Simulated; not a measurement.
A structure of WS2 on WS2 (WS2 trigonal-prismatic (1H); facing atoms over hollows or bridges) off equilibrium:

```yaml
crystal:
  lattice:
    - [3.15936, 0.00000, 0.00000]
    - [-1.57968, 2.73608, 0.00000]
    - [0.00000, 0.00000, 27.58000]
  atoms:
    - { symbol: S, position: [0.66667, 0.33333, 0.32632] }
    - { symbol: W, position: [0.33333, 0.66667, 0.38325] }
    - { symbol: S, position: [0.66667, 0.33333, 0.44017] }
    - { symbol: S, position: [0.83333, 0.66667, 0.55983] }
    - { symbol: W, position: [0.16667, 0.33333, 0.61675] }
    - { symbol: S, position: [0.83333, 0.66667, 0.67368] }
```

Computed with PBE+D3(BJ) (plane waves to 420 eV, PAW). Scalar-relativistic, without spin–orbit coupling. Its k-point mesh 12×12×1, Fermi–Dirac width 0.01 eV. A dipole correction is on.

What forces act on the atoms (eV/Å, in the order given)?


```json
[
 {"atom": "S1", "Fx": "0.000", "Fy": "0.000", "Fz": "-0.115"},
 {"atom": "W2", "Fx": "0.000", "Fy": "-0.012", "Fz": "0.042"},
 {"atom": "S3", "Fx": "0.000", "Fy": "-0.041", "Fz": "0.079"},
 {"atom": "S4", "Fx": "0.000", "Fy": "0.041", "Fz": "-0.079"},
 {"atom": "W5", "Fx": "0.000", "Fy": "0.012", "Fz": "-0.042"},
 {"atom": "S6", "Fx": "0.000", "Fy": "0.000", "Fz": "0.115"}
]
```
